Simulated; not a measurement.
Take Pd in the fcc (Cu type) structure (space group Fm-3m, No. 225) as the base.

```yaml
crystal:
  lattice:
    - [0.00000, 1.97138, 1.97138]
    - [1.97138, 0.00000, 1.97138]
    - [1.97138, 1.97138, 0.00000]
  atoms:
    - { symbol: Pd, position: [0.00000, 0.00000, 0.00000] }
```

Cartesian axes are those of the cell as printed.

Level of theory: PBE (PAW, scalar-relativistic without spin-orbit coupling).

Strains are applied to the cell and any free atomic positions relax; under biaxial strain the out-of-plane vector relaxes too.

One change was made to it. Results:

| quantity | base | after |
|---|---|---|
| pressure | 0.0 GPa | -14.1 GPa |
| energy relative to the base (free energy F) | 0 meV/atom | +95 meV/atom |
| band gap | zero | zero |

Problem. What was done to the base?
(A) uniaxial strain ε_zz = +1.82 %
(B) biaxial strain +4.55 %, plane normal [001], relaxed out of plane
(C) isotropic strain +3.97 %
(D) uniaxial strain ε_xx = −3.45 %

Solution. C, isotropic strain +3.97 %. For comparison, the energy relative to the base in the other runs: uniaxial strain ε_xx = −3.45 % gives +12 meV/atom; biaxial strain +4.55 %, plane normal [001], relaxed out of plane gives +14 meV/atom; uniaxial strain ε_zz = +1.82 % gives +3.1 meV/atom.

Without a gap, meshes like the base's 20×20×20 leave anisotropic stresses uncertain by several tenths of a GPa, and small strain energies with them. Stability against distortions was not tested. The final runs are not spin-polarised. Pd lies near a magnetic instability that expansion can trigger; it was not tested.
